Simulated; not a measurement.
Seebeck coefficient (μV/K, mean over directions) of p-type TlBr (Pm-3m) against carrier density, PBEsol+D3BJ with spin-orbit coupling, rigid bands run with an electronic-structure code. Computed gap 0.63 eV; densities at which minority carriers matter at this gap, or further valleys turn the trend, are left out. Conductivity mass 0.29 mₑ (harmonic mean over directions), N_v = 1.2e19 cm⁻³ at 300 K.

```json
[
 {"hole density": "1e18 cm⁻³", "300 K": "425", "500 K": "499"},
 {"hole density": "3e18 cm⁻³", "300 K": "…", "500 K": "…"},
 {"hole density": "1e19 cm⁻³", "300 K": "233", "500 K": "304"},
 {"hole density": "3e19 cm⁻³", "300 K": "152", "500 K": "…"},
 {"hole density": "1e20 cm⁻³", "300 K": "84", "500 K": "137"},
 {"hole density": "3e20 cm⁻³", "300 K": "49", "500 K": "92"}
]
```

Problem. Some entries are withheld; supply them.

Solution. 
- 3e18 cm⁻³, 300 K: 332
- 3e18 cm⁻³, 500 K: 405
- 3e19 cm⁻³, 500 K: 217

Rigid bands with a gap fixed in temperature, one relaxation time for all states, no polarons or phonon drag, and whether or not such doping can be reached. Geometry: cell and atoms relaxed with PBEsol+D3(BJ).
